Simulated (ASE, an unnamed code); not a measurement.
Li3OCl (antiperovskite; a metastable compound), crystal, target 500 K and zero pressure, in several runs:
- A: the machine-learned potential CHGNet 0.3.0 (ASE), 40 atoms, 2.3 ps
- B: r2SCAN (plane waves, PAW; the unnamed code), 40 atoms, 2.2 ps, cutoff 500 eV, k-points: Γ only, no spin polarisation or spin-orbit coupling
- C: PBE (plane waves, PAW; the unnamed code), 135 atoms, 1.4 ps, cutoff 420 eV, k-points: Γ only, no spin polarisation or spin-orbit coupling
Coordination counts Li-O bonds only, up to each run's first minimum of g(Li-O); the Cl neighbours of Li are left out. On one frame of each DFT run, denser k-meshes moved the pressure by -0.68 GPa (B) and -0.06 GPa (C) and the forces by up to 0.03 eV/Å rms. Each cell was fixed after a short run under a barostat; B's is under tension, so its volume is somewhat above that of r2SCAN at zero pressure.

```json
[
 {"quantity": "mean temperature", "A": "492 ± 2 K", "B": "511 ± 2 K", "C": "490 ± 1 K"},
 {"quantity": "mean pressure", "A": "0.33 ± 0.02 GPa", "B": "-0.45 ± 0.04 GPa", "C": "0.07 ± 0.02 GPa"},
 {"quantity": "volume per atom", "A": "12.7 Å³", "B": "(withheld)", "C": "12.2 Å³"},
 {"quantity": "density", "A": "1.89 g/cm³", "B": "(withheld)", "C": "1.96 g/cm³"},
 {"quantity": "first peak of g(Li-Li)", "A": "2.80 Å, height 3.2", "B": "(withheld)", "C": "2.77 Å, height 3.7"},
 {"quantity": "first peak of g(Li-O)", "A": "1.98 Å, height 7.6", "B": "(withheld)", "C": "1.95 Å, height 8.6"},
 {"quantity": "coordination of Li", "A": "2.00 (2-fold 100 %)", "B": "(withheld)", "C": "2.00 (2-fold 100 %)"},
 {"quantity": "coordination of O", "A": "6.00 (6-fold 100 %)", "B": "(withheld)", "C": "6.00 (6-fold 100 %)"},
 {"quantity": "Li-O-Li angle", "A": "mean 106°, spread 32°, most frequent near 88°", "B": "(withheld)", "C": "mean 106°, spread 33°, most frequent near 88°"},
 {"quantity": "O-Li-O angle", "A": "mean 164°, spread 8°, most frequent near 166°", "B": "(withheld)", "C": "mean 167°, spread 7°, most frequent near 170°"},
 {"quantity": "mean vibrational (phonon) frequency", "A": "8.2 THz", "B": "(withheld)", "C": "8.8 THz"}
]
```

Task: Some entries are withheld; supply them.

Result: 
- volume per atom, B: 12.2 Å³
- density, B: 1.96 g/cm³
- first peak of g(Li-Li), B: 2.78 Å, height 3.9
- first peak of g(Li-O), B: 1.94 Å, height 7.9
- coordination of Li, B: 2.00 (2-fold 100 %)
- coordination of O, B: 6.00 (6-fold 100 %)
- Li-O-Li angle, B: mean 106°, spread 33°, most frequent near 88°
- O-Li-O angle, B: mean 166°, spread 7°, most frequent near 166°
- mean vibrational (phonon) frequency, B: 9.4 THz
